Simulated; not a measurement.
Take CdSe in the zinc blende structure (space group F-43m, No. 216; a = 6.196 Å) as the base. Axes: x, y, z lie along the cube axes.

Level of theory: plane-wave PAW DFT at the PBE level (unnamed code 420 eV), spin-orbit coupling left out.

Base values:

- Pressure = -0.01 GPa
- Shortest interatomic distance = 2.683 Å

Now apply this change: biaxial strain +2.50 %, plane normal [111], relaxed out of plane (Cartesian); in-plane vectors clamped, the third vector and the atoms free.

**Question.** Predict the new ratio −ε⊥/ε∥.

**Answer.** The ratio −ε⊥/ε∥ is 0.81.

**Question.** What happens to the energy relative to the base?

**Answer.** The energy increases by 8.9 meV/atom.

**Question.** Predict the new pressure.

**Answer.** The pressure (mean of the normal stresses, compression positive) drops by 1.24 GPa to -1.25 GPa.

**Question.** Predict the new shortest interatomic distance.

**Answer.** The shortest interatomic distance increases by 0.005 Å, from 2.683 Å to 2.688 Å.

No phonon test of stability was made.
